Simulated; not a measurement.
SnTe, response to strain

Start from SnTe in the rock salt structure (space group Fm-3m, No. 225; a = 6.4092 Å). Axes: x, y, z lie along the cube axes.

Strains are applied to the cell and any free atomic positions relax; under biaxial strain the out-of-plane vector relaxes too.

Method: PBE, PAW, 420 eV (scalar-relativistic without spin-orbit coupling).

Candidates:
(a) biaxial strain +1.55 %, plane normal [001], relaxed out of plane
(b) strain tensor (xx, yy, zz, yz, xz, xy) = (+1.27, +0.82, −0.71, +1.22, +0.28, +0.02) %
(c) tensor shear ε_xz = +1.43 %

Notes on the quantities. energy relative to the base: free energy F.

Problem. Order them by energy relative to the base, lowest first.

Solution. (c) tensor shear ε_xz = +1.43 % (+1.4 meV/atom), (b) strain tensor (xx, yy, zz, yz, xz, xy) = (+1.27, +0.82, −0.71, +1.22, +0.28, +0.02) % (+4.2 meV/atom), (a) biaxial strain +1.55 %, plane normal [001], relaxed out of plane (+5.5 meV/atom)

Stability against distortions was not tested. All final runs are without spin polarisation.
